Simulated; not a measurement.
A bare Ta wire along [100], 21 atoms a period, stretched and compressed along its axis from its relaxed period of 3.208 Å, atoms relaxed at each length.

Method: PBE (plane waves to 420 eV, PAW). Mesh 1×1×20. No spin polarisation, so a magnetic state wasn't tested. Periodic along z alone, with about 11 Å of vacuum beside it. An idealised model, cut from the bulk lattice. Only distortions within the start's symmetry and period were free. Values not marked SOC lack spin–orbit coupling. Buckling under compression is shut out by symmetry and the short period. Energies are free energies at a Fermi–Dirac width of 0.05 eV, from the unstrained cell.

```csv
strain (%),energy (meV a period),axial force (nN)
-3.0,+61,-1.28
-1.5,+21,-1.21
0.0,0,0.00
+1.5,+38,+2.56
+3.0,+152,+5.05
+6.0,+605,+9.82
```

The slope of the force at zero strain is 130 nN.
